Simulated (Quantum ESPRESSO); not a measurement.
**Several settings converged on HRh (Fm-3m, 2 atoms in the cell)**

```xyz
2
Lattice="0.0000 2.0225 2.0225 2.0225 0.0000 2.0225 2.0225 2.0225 0.0000" Properties=species:S:1:pos:R:3 pbc="T T T"
H      2.0225     2.0225     2.0225
Rh     0.0000     0.0000     0.0000
```
Moments meant for the start (each program seeds them in its own way; μB, in the order of the atoms H Rh): 0.0 1.0.

Base method: LDA (PZ), GBRV 1.5 ultrasoft (LDA) pseudopotentials (plane waves; Quantum ESPRESSO 7.5).

Base settings: ecutwfc = 40 Ry; ecutrho = 320 Ry; occupations = smearing; smearing = gauss; degauss = 0.0073499 Ry; nspin = 2; potentials = {H: h_lda_v1.4.uspp.F.UPF, Rh: rh_lda_v1.4.uspp.F.UPF}; K_POINTS = automatic 12 12 12 0 0 0; conv_thr = 1e-10 Ry; mixing_beta = 0.4.

The count of work is k-points × plane waves × bands × iterations; it is no time. 

**Shifted k-point meshes**

Only quantities that move along the ladder and can be compared are tabulated.

The magnetic state is not the same in all runs (site moments differ, or a search went on to a lower state), so steps between rows are not convergence errors alone.

```csv
K_POINTS,free energy less the last step's (meV/atom),pressure (GPa),net moment (μB/atom),count of work / last
automatic 2 2 2 1 1 1,62.45,-12.28,0.250,0.0016
automatic 4 4 4 1 1 1,-1.90,-16.01,0.000,0.010
automatic 6 6 6 1 1 1,0.28,-15.88,0.000,0.034
automatic 8 8 8 1 1 1,0.46,-15.62,0.130,0.054
automatic 10 10 10 1 1 1,0.13,-15.82,0.000,0.12
automatic 22 22 22 1 1 1,0.00,-15.81,0.000,1.0
```

Coarsest K_POINTS that holds the free energy within 1 meV/atom of the last step, with all finer ones: automatic 6 6 6 1 1 1, at 0.034 of the last step's count of work; the step before is off by 1.9 meV/atom.

Coarsest K_POINTS that holds the net moment within 0.05 μB/atom of the last step, with all finer ones: automatic 10 10 10 1 1 1, at 0.12 of the last step's count of work; the step before is off by 0.13 μB/atom.

Coarsest K_POINTS that holds the pressure within 0.1 GPa of the last step, with all finer ones: automatic 10 10 10 1 1 1, at 0.12 of the last step's count of work; the step before is off by 0.19 GPa.

**The k-point mesh at a smearing width of 0.3 eV**

In this ladder: degauss = 0.02205 Ry.

Only quantities that move along the ladder and can be compared are tabulated.

The magnetic state is not the same in all runs (site moments differ, or a search went on to a lower state), so steps between rows are not convergence errors alone.

| K_POINTS | free energy less the last step's (meV/atom) | pressure (GPa) | net moment (μB/atom) | count of work / last |
|---|---|---|---|---|
| automatic 5 5 5 0 0 0 | 77.22 | -11.28 | 0.445 | 0.010 |
| automatic 7 7 7 0 0 0 | 14.43 | -14.39 | 0.000 | 0.023 |
| automatic 10 10 10 0 0 0 | 4.09 | -15.07 | 0.000 | 0.053 |
| automatic 15 15 15 0 0 0 | 0.50 | -15.21 | 0.000 | 0.12 |
| automatic 33 33 33 0 0 0 | 0.00 | -15.24 | 0.000 | 1.0 |

Coarsest K_POINTS that holds the pressure within 0.2 GPa of the last step, with all finer ones: automatic 10 10 10 0 0 0, at 0.053 of the last step's count of work; the step before is off by 0.85 GPa.

Coarsest K_POINTS that holds the net moment within 0.02 μB/atom of the last step, with all finer ones: automatic 7 7 7 0 0 0, at 0.023 of the last step's count of work; the step before is off by 0.45 μB/atom.

Coarsest K_POINTS that holds the free energy within 2 meV/atom of the last step, with all finer ones: automatic 15 15 15 0 0 0, at 0.12 of the last step's count of work; the step before is off by 4.1 meV/atom.

**The number of bands**

The mesh stays at the base's, so the ladder's end is converged at best in this setting alone.

Only quantities that move along the ladder and can be compared are tabulated.

```tsv
nbnd	free energy less the last step's (meV/atom)	pressure (GPa)	count of work / last
8	212.06	-9.60	0.23
10	0.00	-15.75	0.25
12	0.00	-15.76	0.30
18	0.00	-15.76	0.45
40	0.00	-15.76	1.0
```

Coarsest nbnd that holds the pressure within 0.5 GPa of the last step, with all finer ones: 10, at 0.25 of the last step's count of work; the step before is off by 6.2 GPa.

Coarsest nbnd that holds the free energy within 5 meV/atom of the last step, with all finer ones: 10, at 0.25 of the last step's count of work; the step before is off by 210 meV/atom.

On the base run: the starting cell comes from a database of computed structures (which also holds hypothetical and non-ambient phases and stackings), without a prior relaxation at this level. Its lattice was rescaled by up to half a per cent. The starting moments vanished: the run ended non-magnetic. In the base run, with a pressure of about -16 GPa the cell is away from its equilibrium volume at this level.
